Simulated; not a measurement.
# Worked example: self-consistent single point of CoF2 (P4_2/mnm, 6 atoms in the cell) in the unnamed code

Computed with PBEsol, PAW files made with PBE (plane waves; the unnamed code).

This input was run:

Unnamed-code input:
```yaml
crystal:
  lattice:
    - [4.73499700, 0.00000000, 0.00000000]
    - [0.00000000, 4.73499700, 0.00000000]
    - [0.00000000, 0.00000000, 3.26218300]
  atoms:
    - { symbol: Co, position: [0.00000000, 0.00000000, 0.00000000], spin: 3.0 }
    - { symbol: Co, position: [0.50000000, 0.50000000, 0.50000000], spin: 3.0 }
    - { symbol: F, position: [0.30434000, 0.30434000, 0.00000000] }
    - { symbol: F, position: [0.69566000, 0.69566000, 0.00000000] }
    - { symbol: F, position: [0.19566000, 0.80434000, 0.50000000] }
    - { symbol: F, position: [0.80434000, 0.19566000, 0.50000000] }
basis:
  ecutwfc: 420.0
kpoints:
  mp_grid: { grid: [5, 5, 7] }
hamiltonian:
  xc: pbesol
  pseudopotentials: { paw: { folder: ./paw }, kind: paw }
magnetization:
  spin_polarized: true
scf:
  occupations: { method: fermi_dirac, width: 0.02 }
output:
  forces: true
  eigenvalues: true
  stress: true
```

Output, abridged:

```
Pseudopotentials: kind: paw
Pseudopotential: Co, paw, valence charge 17
Pseudopotential: F, paw, valence charge 7
Crystal: 6 atoms, lattice volume = 73.139 Å³
Basis set: ecut = 420 eV, 1427 PW (Γ), exchange–correlation on 64×64×48 points (8 copies of the dense FFT grid, shifted against one another)
Bands: 41, of which v1, the nominal top of the filled ones, is band 31 counted from 1 (30 counted from 0)
Symmetry: 16 space group operations
Space group: P42/mnm (ITA 136), of the structure as read, at distance tolerance 4.2e-5 Å
Magnetic group: BNS 136.495 (UNI 1155), of the structure as read, at distance tolerance 4.2e-5 Å
k-points: 24 of 175
PAW frozen core: Co, regenerated for the run's functional, and the local potential with it
PAW frozen core: F, regenerated for the run's functional, and the local potential with it
Initial density: superposition of atomic densities (chi_scale 0.1, normalization cell, long waves kept (reshape's long-wave potential 0.02 eV rms))
Starting moments: Σ|m| = 6 μB on 2 of 6 sites
Initial wavefunctions: pseudopotential atomic-orbital guess
Eigensolver: davidson
Functional: x = pbesol(κ = 0.804, μ = 0.12345679012345678), c = pbesol(β = 0.046)
SCF iter   1: F=—  HF=-13396.360547 eV  |F-HF|=—  |Δ(HF+E_count)|=         —  Δρ=4.03e-1 (↑1.37e-1 ↓4.03e-1)  dr2=1.42e2  dr2_m=2.05e1  M=1.329 μB ∫|m|=1.370 μB  β_m=0.30  ethr=3.10e-3  ⟨swp⟩=5.9  Hψ=7416  notcnv=0
Mixer restart at iter 1: flushing history
all-band conjugate gradients solve this SCF's bands
preconditioner: auto → Kerker (q_TF=auto, 2.654 Å⁻¹)
spin=Collinear: Kerker preconditioning applied to the charge; magnetization (m = ρ↑ − ρ↓) channel mixes plain (no charge-response kernel on spin).
SCF iter   2: F=—  HF=-13387.868840 eV  |F-HF|=—  |Δ(HF+E_count)|=    8.49e0  Δρ=6.62e-2 (↑6.62e-2 ↓4.78e-2)  dr2=3.76e0  dr2_m=1.47e0  M=5.989 μB ∫|m|=5.989 μB  β_m=0.30  ethr=3.10e-3  ⟨swp⟩=4.0  Hψ=5001  notcnv=0  defer=174
   [... lines left out ...]
SCF iter  11: F=—  HF=-13386.171849 eV  |F-HF|=—  |Δ(HF+E_count)|=   8.74e-5  Δρ=8.54e-5 (↑6.02e-5 ↓8.54e-5)  dr2=1.81e-5  dr2_m=4.21e-7  M=6.000 μB ∫|m|=6.029 μB  β_m=0.94  ethr=1.39e-7  ⟨swp⟩=2.0  Hψ=2835  notcnv=0  defer=206
SCF iter  12: F=—  HF=-13386.171862 eV  |F-HF|=—  |Δ(HF+E_count)|=   1.25e-5  Δρ=2.26e-5 (↑2.07e-5 ↓2.26e-5)  dr2=1.49e-6  dr2_m=1.29e-8  M=6.000 μB ∫|m|=6.029 μB  β_m=0.97  ethr=2.92e-8  ⟨swp⟩=2.4  Hψ=3037  notcnv=0  defer=206
SCF iter  13: F=—  HF=-13386.171863 eV  |F-HF|=—  |Δ(HF+E_count)|=   9.87e-7  Δρ=7.70e-6 (↑5.35e-6 ↓7.70e-6)  dr2=8.50e-8  dr2_m=5.28e-9  M=6.000 μB ∫|m|=6.029 μB  β_m=0.98  ethr=2.40e-9  ⟨swp⟩=2.0  Hψ=2641  notcnv=0  defer=206
SCF iter  14: F=-13386.171863 eV  HF=-13386.171863 eV  |F-HF|=9.70e-10  |Δ(HF+E_count)|=   3.81e-8  Δρ=3.94e-6 (↑1.11e-6 ↓3.94e-6)  dr2=6.04e-9  dr2_m=2.12e-9  M=6.000 μB ∫|m|=6.029 μB  ethr=1.37e-10  ⟨swp⟩=7.9  Hψ=8511  notcnv=0
SCF 1 converged in 14 iterations: F = -13386.171863 eV  dr2 = 6.04e-9
WARN: an SCF from antiferromagnetic starting moments (-3.00, 3.00, 0.00, 0.00, 0.00, 0.00 Bohr magnetons, atom by atom) was not made, by what the run has read …
SCF converged after 14 iterations
Magnetization: 6.0000 μB (34.0000 up, 28.0000 down)
Absolute magnetization: 6.0264 μB (∫|ρ↑−ρ↓|, with the PAW one-centre terms)
Spin contamination: 0.0069 ħ² per cell (⟨S²⟩ above its minimum at these occupations)
Per-site moments (μB) at R_I (Å): [(2.5603154024720394, 0.8406547963403393), (2.5603154024720385, 0.8406547963403393), (0.12892395711146298, 0.8406547963403393), (0.12892395711146315, 0.8406547963403393), (0.12892395711146315, 0.8406547963403393), [...]
Free energy (F): -13386.171863 eV
Harris-Foulkes:  -13386.171863 eV  (|F-HF|=9.70e-10)
Internal energy: -13386.171773 eV  (E = F + TS)
E sigma→0 (E₀):  -13386.171818 eV
Entropy (-TS):   -0.000090 eV (-0.015 meV/atom)
Fermi energy:    6.827245 eV
--- Per-component energies (eV) ---
  E_band       = -1003.888370
  E_kinetic    = 1354.767195
  E_local      = -9718.420028  (includes V_loc(G=0)·N_el)
  E_nonlocal   = 1237.118681
  E_hartree    = 4073.649724
  E_xc         = -475.835038
  E_vxc        = -613.861785  (∫ρ·V_xc dr)
  E_paw        = -3879.225841  (= ΣΔE_a)
  E_vpaw       = -1410.797856  (= ΣTr[D̂ρ^β])
  E_aug_tail   = 0.002725  (compensation charges beyond the density's cutoff)
  E_ewald      = -5978.775803
  E_core_change = 0.546610  (= ΣΔE_core)
  E_smearing   = -0.000090  (= −TS)
  E_closure    = -0.000000  (closes the sum)
   [... lines left out ...]
--- Stress (GPa, compression-positive) ---
       -6.879952       0.000000       0.000000
        0.000000      -6.879952       0.000000
        0.000000       0.000000      -8.168409
  P = ⅓ Tr σ = -7.3094 GPa (-73.094 kbar)
  The stress holds the Pulay correction. Without it, at fixed plane waves, as pw.x and ABINIT print it: P = -7.8126 GPa
--- Band table (eV; the first three rows and the last of 48) ---
  k-point 0 ↑: bands = ["-89.7698", "-89.7696", "-53.5406", "-53.5406", "-53.2741", "-53.2741", "-52.7232", "-52.7224", "-17.3860", "-16.7267", "-16.7025", "-16.7025", "-1.2827", "-0.4083", "0.3022", "0.5346", "0.5346", "1.0287", "1.0746", "1.0746", [...]
  k-point 1 ↑: bands = ["-89.7697", "-89.7696", "-53.5406", "-53.5406", "-53.2739", "-53.2739", "-52.7247", "-52.7240", "-17.3313", "-16.7345", "-16.7011", "-16.7011", "-1.1524", "-0.3621", "0.4299", "0.4553", "0.4553", "0.7825", "1.2413", "1.2413", [...]
  k-point 2 ↑: bands = ["-89.7695", "-89.7694", "-53.5404", "-53.5404", "-53.2735", "-53.2735", "-52.7280", "-52.7275", "-17.1886", "-16.7708", "-16.6980", "-16.6980", "-0.8148", "-0.2684", "0.3263", "0.4531", "0.4531", "0.7931", "0.9103", "1.3946", [...]
  k-point 23 ↓: bands = ["-86.5526", "-86.5526", "-50.1712", "-50.1712", "-50.1039", "-50.1039", "-49.8372", "-49.8372", "-16.6601", "-16.6395", "-16.4885", "-16.4776", "-0.3853", "-0.3089", "0.3885", "0.4107", "1.2253", "1.2845", "1.5141", [...]
```

The run converged in 14 iterations.

The starting cell comes from a database of computed structures (which also holds hypothetical and non-ambient phases and stackings), without a prior relaxation at this level. Its lattice was rescaled by a random factor within 2.5 % of one. The magnetic order is the one reached from the typed start; others were not searched systematically. The program warned that, by what it read of turns of the moments, another magnetic order lies lower. With a pressure of about -7 GPa the cell is away from its equilibrium volume at this level. The unnamed code's pressure includes its estimate of the finite-basis (Pulay) stress. Without the estimate this run gives -7.81 GPa.
